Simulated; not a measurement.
Starting geometry of a relaxation of a model of amorphous Si24O48Au, as a machine-learned potential (CHGNet) left it. It is a model cell: composition and starting density were chosen by hand, and all elements were melted together.

```
CELL_PARAMETERS angstrom
     10.33974     0.00000     0.00000
      0.00000    10.33974     0.00000
      0.00000     0.00000    10.33974
ATOMIC_POSITIONS crystal
  Si 0.33070 0.23027 0.23224
  Si 0.12134 0.69545 0.25725
  Si 0.28534 0.49669 0.88185
  Si 0.28375 0.21507 0.95867
  Si 0.89623 0.89893 0.93530
  Si 0.95507 0.84917 0.43017
  Si 0.58094 0.77895 0.21174
  Si 0.15683 0.96114 0.85627
  Si 0.71968 0.03359 0.12231
  Si 0.20545 0.84431 0.58210
  Si 0.54354 0.47358 0.45437
  Si 0.38193 0.70989 0.40087
  Si 0.11670 0.72025 0.97499
  Si 0.72414 0.53857 0.13634
  Si 0.93096 0.48182 0.33751
  Si 0.53981 0.11007 0.87942
  Si 0.32175 0.36502 0.60763
  Si 0.78003 0.64005 0.53315
  Si 0.15529 0.40655 0.36411
  Si 0.69076 0.78190 0.75096
  Si 0.33066 0.09818 0.51076
  Si 0.55601 0.01265 0.67216
  Si 0.54074 0.65043 0.95708
  Si 0.62944 0.28617 0.23500
  O  0.06342 0.79254 0.53596
  O  0.66194 0.64354 0.23772
  O  0.43659 0.22274 0.91629
  O  0.21261 0.41969 0.50631
  O  0.99941 0.97888 0.84674
  O  0.81984 0.76770 0.45102
  O  0.42837 0.55852 0.38406
  O  0.62896 0.13829 0.74627
  O  0.17811 0.61356 0.87566
  O  0.25684 0.37060 0.25305
  O  0.64062 0.88397 0.63996
  O  0.31543 0.15296 0.36536
  O  0.49468 0.80252 0.34220
  O  0.23024 0.98018 0.50816
  O  0.48182 0.24792 0.20391
  O  0.68698 0.59209 0.99282
  O  0.87142 0.52110 0.19858
  O  0.87052 0.52151 0.47494
  O  0.47844 0.05128 0.54101
  O  0.50331 0.75250 0.07451
  O  0.26592 0.16200 0.10751
  O  0.26164 0.73598 0.30403
  O  0.00979 0.79790 0.28717
  O  0.20964 0.87784 0.73387
  O  0.85927 0.99136 0.05951
  O  0.62096 0.07304 0.00626
  O  0.46585 0.98699 0.80501
  O  0.46978 0.38173 0.55784
  O  0.72199 0.15818 0.22281
  O  0.30844 0.45246 0.73383
  O  0.63093 0.37138 0.36984
  O  0.32622 0.74462 0.54565
  O  0.66900 0.90697 0.19984
  O  0.63393 0.58410 0.51835
  O  0.76269 0.86736 0.86042
  O  0.67034 0.39153 0.12663
  O  0.08399 0.55641 0.33700
  O  0.56308 0.71404 0.81506
  O  0.00905 0.34344 0.34983
  O  0.23174 0.36526 0.95412
  O  0.13125 0.64532 0.11181
  O  0.79093 0.67605 0.68685
  O  0.21086 0.10775 0.87049
  O  0.96258 0.75611 0.96224
  O  0.19188 0.86109 0.97630
  O  0.93835 0.00227 0.41989
  O  0.29388 0.21001 0.61764
  O  0.42222 0.54575 0.94641
  Au 0.87678 0.11128 0.56621
```

Calculation: PBE, scalar-relativistic without spin-orbit coupling (plane waves to 420 eV, PAW). Sampling: the zone centre alone; Fermi-Dirac width 0.02 eV; collinear spin, started from a total moment of 1 μB (at the end a net moment of 1.0 μB). The cell may change its volume, not its shape.

Cut-offs for bonds: Si-Si 2.60 Å, Si-O 1.94 Å, Si-Au 2.72 Å, O-O 1.58 Å, O-Au 2.42 Å, Au-Au 2.99 Å. Two cations that share two anions don't count as bonded, nor two that share one unless they lie closer than Si-Si 2.38 Å, Si-Au 2.64 Å, Au-Au 2.91 Å.

Problem. What does the relaxation do?

Solution. The energy falls by 12 meV/atom in 23 steps, and the largest force component goes from 1.52 to 0.027 eV/Å. The run converged. The volume changes by +4.1 %, to 1150.9 Å³ (the energy change holds a step of up to some meV/atom where a fresh plane-wave basis is taken at the new cell). Stress components of up to 1.7 GPa stay. Mean coordination at one set of cut-offs (metal atoms count anions alone where O, N, F or Cl are present): Si 4.00 to 4.04 (Si counts Au too: the gain is a new contact between Si22 and Au73, not a further oxygen), O 2.02 to 2.02, Au 1.00 to 1.00.

Problem. How do the atoms move (Å, apart from the cell's own change and a common shift)?

Solution. 
```tsv
atom	dx	dy	dz
Au73	-0.92	-0.25	-0.29
Si22	0.36	0.15	-0.15
O51	0.19	0.05	-0.22
O32	0.12	0.15	0.11
O39	-0.04	0.16	-0.08
O25	0.10	0.12	-0.09
O38	0.14	0.11	0.01
Si21	0.15	0.08	0.02
O36	0.12	0.12	0.04
O43	0.13	0.11	-0.03
O53	-0.14	-0.04	-0.05
O33	-0.02	-0.10	0.10
Si10	0.06	0.13	-0.05
O50	-0.08	-0.10	-0.02
O67	0.02	-0.08	0.09
O69	0.02	-0.09	-0.08
O30	0.10	-0.05	0.04
O60	0.10	-0.03	0.05
O27	0.00	-0.11	-0.01
O41	-0.03	0.01	0.11
O71	0.10	0.05	0.00
O56	0.02	0.10	-0.04
O49	-0.09	-0.06	-0.01
O64	0.07	-0.08	-0.03
O52	0.00	0.11	0.01
Si9	-0.09	-0.05	-0.04
O35	-0.01	-0.10	0.01
O48	-0.05	0.07	-0.05
O40	-0.03	-0.05	0.08
O62	0.04	-0.05	0.07
O59	0.05	-0.08	-0.01
Si16	0.03	-0.04	-0.07
O29	0.01	-0.04	0.08
Si4	0.04	-0.07	0.03
O66	-0.07	-0.05	-0.01
O58	0.02	0.02	-0.08
O44	-0.01	-0.08	0.01
O70	-0.08	-0.01	0.02
O63	0.00	0.05	0.06
O57	-0.06	-0.04	-0.04
Si15	0.02	0.04	0.07
O55	-0.07	0.01	-0.03
Si14	-0.01	-0.02	0.07
O65	0.01	0.04	0.05
O34	-0.06	0.00	0.03
Si1	0.01	0.06	0.02
O37	-0.03	-0.02	-0.06
O45	0.03	0.03	0.04
Si23	0.00	-0.06	0.02
O31	-0.02	0.05	0.03
Si3	0.01	-0.06	0.01
O68	0.03	-0.01	0.05
Si13	0.00	-0.05	0.03
Si7	-0.02	-0.04	-0.02
Si24	-0.04	0.00	-0.02
Si11	-0.01	0.04	-0.02
Si17	0.03	0.04	0.00
Si2	0.00	0.03	0.04
Si6	0.02	0.04	-0.02
Si5	0.00	-0.04	0.02
Si19	-0.01	0.03	0.04
O42	-0.01	-0.01	0.04
Si20	-0.02	-0.03	0.02
O61	0.00	0.03	0.03
O54	-0.04	0.00	0.00
Si8	0.00	-0.04	0.00
O46	-0.01	0.01	0.03
Si12	-0.01	0.03	0.00
O26	-0.02	-0.01	0.02
O72	-0.01	-0.02	-0.02
O28	0.01	-0.01	0.01
O47	-0.01	-0.01	0.00
Si18	0.00	0.00	0.01
```
